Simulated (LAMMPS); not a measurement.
Cu at 750 K and zero pressure, started from the melt and not from the fcc crystal, with several potentials, in cells of their own sizes (256 to 4000 atoms).

Models:
- EAM-type AlCu.adp: classical MD, pair style adp, file AlCu.adp (LAMMPS); Apostol and Mishin, Phys Rev B 83, 054116 (2011)
- EAM-type AlCu.eam.alloy: classical MD, pair style eam/alloy, file AlCu.eam.alloy (LAMMPS); Cai and Ye, Phys Rev B, 54, 8398-8410 (1996)
- EAM-type CuZr_mm.eam.fs: classical MD, pair style eam/fs, file CuZr_mm.eam.fs (LAMMPS)
- EAM-type Cu_mishin1.eam.alloy: classical MD, pair style eam/alloy, file Cu_mishin1.eam.alloy (LAMMPS); Mishin, Phys Rev B, 63, 224106 (2001)
- EAM-type Cu_zhou.eam.alloy: classical MD, pair style eam/alloy, file Cu_zhou.eam.alloy (LAMMPS); Zhou et al, Acta Mater, 49, 4005 (2001)
- MEAM AlSiMgCuFe.meam: classical MD, pair style meam, file AlSiMgCuFe.meam (LAMMPS); Jelinek, Groh, Horstemeyer, Houze, Kim, Wagner, Moitra and Baskes, Phys Rev B, 85, 245102 (2012)
- SNAP Cu_Zuo_JPCA2020.quadratic.snap: MD with a machine-learned potential, pair style snap, file Cu_Zuo_JPCA2020.quadratic.snap (LAMMPS); Y. Zuo, C. Chen, X, Li, Z. Deng, Y. Chen, J. Behler, G. Csányi, A. V. Shapeev, A. P. Thompson, M. A. Wood, S. P. Ong, "Performance and Cost Assessment of Machine Learning Interatomic Potentials" J. Phys. Chem. A 124, 4, 731-745 (2020)
- bond-order AlCu.bop.table: classical MD, pair style bop, file AlCu.bop.table (LAMMPS); Zhou, Ward, and Foster, Phys. Chem. Chem. Phys., under consideration

| potential | state | volume | first peak of g(r) | coordination number | self-diffusion coefficient of Cu (not corrected for cell size) | mean phonon frequency | rough cost (ms per atom and simulated ps) |
|---|---|---|---|---|---|---|---|
| bond-order AlCu.bop.table | slow or partial motion within 30 ps, no clear phase | 12.03 ± 0.02 Å³/atom | 2.53 Å, height 3.6 | 14.1 (counted to 3.50 Å) | - | 5.0 THz | 30 to 100 |
| EAM-type AlCu.adp | slow or partial motion within 60 ps, no clear phase | 12.675 ± 0.008 Å³/atom | 2.55 Å, height 4.1 | 12.2 (counted to 3.22 Å) | - | 4.6 THz | 3 to 10 |
| EAM-type AlCu.eam.alloy | slow or partial motion within 60 ps, no clear phase | 12.77 ± 0.01 Å³/atom | 2.56 Å, height 3.9 | 12.3 (counted to 3.26 Å) | - | 4.4 THz | 1 to 3 |
| EAM-type CuZr_mm.eam.fs | slow or partial motion within 60 ps, no clear phase | 12.630 ± 0.001 Å³/atom | 2.57 Å, height 3.4 | 13.3 (counted to 3.46 Å) | - | 4.3 THz | 3 to 10 |
| EAM-type Cu_mishin1.eam.alloy | slow or partial motion within 60 ps, no clear phase | 12.62 ± 0.02 Å³/atom | 2.56 Å, height 4.3 | 12.1 (counted to 3.18 Å) | - | 4.7 THz | 1 to 3 |
| EAM-type Cu_zhou.eam.alloy | liquid | 12.568 ± 0.003 Å³/atom | 2.50 Å, height 3.2 | 13.2 (counted to 3.42 Å) | (6.0 ± 0.1) × 10^-6 cm²/s | 4.2 THz | 1 to 3 |
| MEAM AlSiMgCuFe.meam | liquid | 12.772 ± 0.002 Å³/atom | 2.48 Å, height 3.4 | 11.6 (counted to 3.22 Å) | (7.5 ± 0.3) × 10^-6 cm²/s | 4.4 THz | 10 to 30 |
| SNAP Cu_Zuo_JPCA2020.quadratic.snap | slow or partial motion within 30 ps, no clear phase | 13.09 ± 0.01 Å³/atom | 2.55 Å, height 3.7 | 12.6 (counted to 3.34 Å) | - | 4.3 THz | 30 to 100 |

Costs are rough: whole-run CPU time with set-up and analysis, from shared machines, in bands a factor of about three wide.

Caution (rows bond-order AlCu.bop.table; EAM-type AlCu.adp; EAM-type AlCu.eam.alloy; EAM-type Cu_mishin1.eam.alloy; SNAP Cu_Zuo_JPCA2020.quadratic.snap): enthalpy drifts during the constant-pressure average: a transition or slow ageing; fluctuation values are void.

Caution (row EAM-type Cu_zhou.eam.alloy): this liquid lies under the melting point of about 1140 K that EAM-type Cu_zhou.eam.alloy gives, so it is undercooled.

Caution (row MEAM AlSiMgCuFe.meam): this liquid lies under the melting point of about 1190 K that MEAM AlSiMgCuFe.meam gives, so it is undercooled.

States go by the mean squared displacement: a species diffuses where it passes 1.5 Å², still rises and gives D over 1e-6 cm²/s; a crystal has left its structure where atoms lie 0.35 Å off their sites on average or a cubic box changes its shape by 3 %, or the axial ratios of another lie 8 % off the starting cell's, which the potential's own relaxation can also do.

Errors of D are the spread over four groups of atoms in one short run; a floor of about 5 %, a picked value, is safer.

The ± values are statistical; the model's systematic error is not in them.
